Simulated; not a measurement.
Consider TaN (space group P-6m2, No. 187).

```
CELL_PARAMETERS angstrom
      2.95007     0.00000     0.00000
     -1.47504     2.55484     0.00000
      0.00000     0.00000     2.89773
ATOMIC_POSITIONS crystal
  Ta 0.00000 0.00000 0.50000
  N  0.66667 0.33333 0.00000
```

Method: PBE (PAW; 420 eV plane waves; no SOC), earlier PAW set.

Base values:

```
Item        Value
--------  -------
Pressure  0.0 GPa
Band gap     zero
```

It is then changed as follows: an isotropic linear strain of −2.67 %, atoms relaxed at fixed cell.

What happens to the energy relative to the base, pressure and band gap?

The energy goes up by 81 meV/atom; the pressure (mean of the normal stresses, compression positive) goes from zero to 32.7 GPa; the band gap is still zero.

The mesh was chosen for an insulator and is coarse for the gapless case. With Ta present, leaving out spin-orbit coupling can change the band edges. Whether these cells are dynamically stable was not tested. All final runs are without spin polarisation. This is not the structure that TaN has at room temperature and ambient pressure. A zero or small gap of TaN can be the functional's error rather than a property of the material.
